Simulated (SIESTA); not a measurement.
Several settings converged on the (100) slab of MgH2 (cut from a parent of space group no. 136; 12 atoms in the cell)

```xyz
12
Lattice="4.5336 0.0000 0.0000 0.0000 3.0291 0.0000 0.0000 0.0000 22.5775" Properties=species:S:1:pos:R:3 pbc="T T T"
Mg     0.0000     0.0000    10.1554
Mg     2.2668     1.5145     7.8886
H      1.3782     0.0000     7.0000
H      0.8886     1.5145     9.2668
H      3.6450     1.5145    11.0440
H      3.1554     0.0000     8.7772
Mg     0.0000     0.0000    14.6889
Mg     2.2668     1.5145    12.4222
H      1.3782     0.0000    11.5336
H      0.8886     1.5145    13.8004
H      3.6450     1.5145    15.5775
H      3.1554     0.0000    13.3107
```

Base method: SIESTA with GGA PBE, numerical atomic orbitals DZP, PseudoDojo PBE standard norm-conserving potentials (rewritten from UPF to PSML).

Base settings: XC.functional = GGA; XC.authors = PBE; potentials = PseudoDojo PBE standard; PAO.BasisSize = DZP; PAO.EnergyShift = 0.01 Ry; MeshCutoff = 300 Ry; kgrid.MonkhorstPack = 5 7 1; OccupationFunction = FD; ElectronicTemperature = 0.01 eV; MaxSCFIterations = 150.

Core times come from one kind of shared machine, to one figure; runs under 30 s give none.

**The vacuum**

The mesh stays at the base's, so the ladder's end is converged at best in this setting alone.

Only quantities that move along the ladder and can be compared are tabulated; forces are left out, as grid noise moves with the cell.

| vacuum between outermost atoms (Å) | free energy less the last step's (meV/atom) | gap on the mesh (eV) |
|---|---|---|
| 3.0 | -9.20 | 3.361 |
| 4.0 | -2.02 | 3.311 |
| 5.0 | -0.72 | 3.293 |
| 6.0 | 0.31 | 3.291 |
| 7.0 | 0.09 | 3.291 |
| 8.0 | -0.12 | 3.291 |
| 10.0 | 0.08 | 3.291 |
| 12.0 | -0.25 | 3.291 |
| 14.0 | -0.46 | 3.291 |
| 17.0 | -0.56 | 3.291 |
| 20.0 | -0.26 | 3.291 |
| 25.0 | 0.03 | 3.291 |
| 30.0 | 0.00 | 3.291 |

Smallest vacuum between outermost atoms (Å) that holds the free energy within 5 meV/atom of the last step, with all finer ones: 4.0; the step before is off by 9.2 meV/atom.

Smallest vacuum between outermost atoms (Å) that holds the gap on the mesh within 0.05 eV of the last step, with all finer ones: 4.0; the step before is off by 0.069 eV.

**The cutoff of the real-space grid**

The mesh stays at the base's, so the ladder's end is converged at best in this setting alone.

Only quantities that move along the ladder and can be compared are tabulated.

| MeshCutoff | free energy less the last step's (meV/atom) | largest difference of a force vector from the last step's (eV/Å) |
|---|---|---|
| 150 Ry (174 Ry used) | -13.35 | 0.197 |
| 180 Ry (200 Ry used) | -6.48 | 0.139 |
| 210 Ry (215 Ry used) | -6.76 | 0.132 |
| 255 Ry (271 Ry used) | -3.39 | 0.073 |
| 300 Ry (308 Ry used) | -2.97 | 0.068 |
| 360 Ry (390 Ry used) | -1.07 | 0.068 |
| 450 Ry (482 Ry used) | -0.69 | 0.022 |
| 600 Ry (694 Ry used) | 0.00 | 0.000 |

Coarsest MeshCutoff that holds the forces within 0.02 eV/Å: not settled: the last two steps still differ by 0.022 eV/Å, over half the tolerance, so the ladder does not show it.

State of the free energy at the end of the ladder: still drifting one way, by 1.1 meV/atom over the last two steps, so the last step is no safe reference.

Two neighbours can agree and both be off: 180 Ry and 210 Ry differ by 0.28 meV/atom in the free energy, yet lie 6.48 and 6.76 meV/atom from the last step.

**The depth of the relaxed slab**

On the (100) slab of MgH2 (cut from a parent of space group no. 136; 6 atoms in the cell), and deeper slabs.

In this ladder: MD.TypeOfRun = CG; MD.Steps = 40; MD.MaxForceTol = 0.02 eV/Ang.

Surface energy = (E_slab − N e_bulk)/2A, with e_bulk from the bulk crystal on its finest mesh (2072 k-points); errors per atom of slab and bulk, whose meshes differ, grow with N.

The mesh stays at the base's, so the ladder's end is converged at best in this setting alone.

Only quantities that move along the ladder and can be compared are tabulated; forces are left out, as grid noise moves with the cell.

| atoms | surface energy (J/m²) | gap on the mesh (eV) | relaxation steps | core time / last (rough) |
|---|---|---|---|---|
| 6 | 0.623 | 3.545 | 28 | 0.1 |
| 18 | 0.652 | 3.444 | 40 | 0.7 |
| 30 | 0.659 | 3.494 | 24 | 1 |

Smallest size that holds the surface energy within 0.02 J/m² of the last step, with all finer ones: 18; the step before is off by 0.036 J/m². The 18-atom slab used all 40 relaxation steps allowed, so it may have stopped short of the force tolerance, and its surface energy and gap are provisional.

Smallest size that holds the gap on the mesh within 0.02 eV: not settled: the last two steps still differ by 0.050 eV, over half the tolerance, so the ladder does not show it.

On the base run: the starting cell has typed, rounded lattice constants, without a prior relaxation at this level. The slab is cut from that crystal, and its faces are unrelaxed. Its lattice was rescaled by up to half a per cent. Values carry the incompleteness of an atom-centred basis. Another mesh or the band path of this cell gives a smaller gap, so this value is not converged in the mesh.

Left out of this page: 1 run of the series unsound by tests on forces, stress, charge or solver warnings.
